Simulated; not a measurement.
End structure of the (110) (indexed on the two-atom tetragonal cell) surface of TiAl in its 1x1 cell (cut with top plane Al + Ti, bottom plane Al + Ti), outermost plane spacing 2.00 Å in the ideal cut:

```xyz
12
Lattice="3.9959 0.0000 0.0000 0.0000 4.0672 0.0000 0.0000 0.0000 26.0000" Properties=species:S:1:pos:R:3 pbc="T T T"
Al     1.9979     0.0000     8.0287
Ti     0.0000     2.0336     8.0602
Al     0.0000     0.0000     9.9733
Ti     1.9979     2.0336    10.0237
Al     1.9979     0.0000    12.0018
Ti     0.0000     2.0336    12.0137
Al     0.0000     0.0000    13.9982
Ti     1.9979     2.0336    13.9862
Al     1.9979     0.0000    16.0267
Ti     0.0000     2.0336    15.9763
Al     0.0000     0.0000    17.9713
Ti     1.9979     2.0336    17.9398
```

Slab: 12 atoms, Al6Ti6, 10.0 Å thick at the start (thin: gaps and levels are the slab's own); k 10x9x1, smearing 0.1 eV, dipole-corrected; single point; on the structure that PBE left under its start's symmetry; no spin, no spin-orbit, no U.

**Question.** What is the computed work function of the top face (r2SCAN, at the PBE geometry)?

**Answer.** 4.12 eV

**Question.** Predict the surface energy (mean of both faces) from r2SCAN, at the PBE geometry.

**Answer.** 112 meV/Å²
